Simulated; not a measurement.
Base system: MoS$_{2}$ in the 3R-MoS2 type structure (space group R3m, No. 160; layered, stacked along the Cartesian z axis).

```yaml
crystal:
  lattice:
    - [1.57655, 0.91022, 5.99710]
    - [-1.57655, 0.91022, 5.99710]
    - [0.00000, -1.82045, 5.99710]
  atoms:
    - { symbol: Mo, position: [0.00002, 0.00002, 0.00002] }
    - { symbol: S, position: [0.75355, 0.75355, 0.75355] }
    - { symbol: S, position: [0.57974, 0.57974, 0.57974] }
```

Cartesian axes are those of the cell as printed.

The values are results of DFT with PBE-D3(BJ), PAW potentials and a 420 eV plane-wave cutoff, no spin-orbit coupling, not measurements.

Before the change:

| Quantity | Result |
|---|---|
| Hole mass | 1.0 mₑ along k, 0.59 mₑ across (at T) |

One thing is altered: uniaxial strain ε_yy = +1.26 %, all other strain components held at zero; the atoms relax in the strained cell.

**Question.** What happens to the hole mass and stress?

**Answer.** The hole mass becomes 0.59 mₑ along x, 0.53 mₑ along y, 1.1 mₑ along z (at T) (base: 1.0 mₑ along k, 0.59 mₑ across (at T)); the stress (xx, yy, zz, yz, xz, xy; compression positive) comes out as (-0.68, -2.82, -0.17, 0.06, 0.00, 0.00) GPa.

The levels and masses belong to the bands next to the band gap. Masses are band curvatures over ±0.01 Å⁻¹ around the edge. Along k means along the line from Γ to the band edge. Stability against distortions was not tested.
